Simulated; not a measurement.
Cubic perovskite SrHfO3 (cubic high-temperature phase), treated with PBEsol (plane waves, PAW).

Numerical settings: plane-wave cutoff 500 eV, 10×10×10 k mesh, Fermi–Dirac smearing 0.05 eV, scalar-relativistic PAW data made under PBE.

Computed at the level's own relaxed cell.

Problem. Predict the equilibrium volume per atom, lattice constant a and band gap.

Solution. 
- equilibrium volume per atom = 13.85 Å³/atom
- lattice constant a = 4.106 Å
- band gap = 3.72 eV (on the SCF k mesh)

Note: the relaxation could not lower the start's symmetry, so the cell can be a saddle point above a distorted one.

Spin–orbit coupling is not included.

The computed numbers hold no vibrational or temperature effects.

It cost around 50 core-seconds (rough) of CPU time.
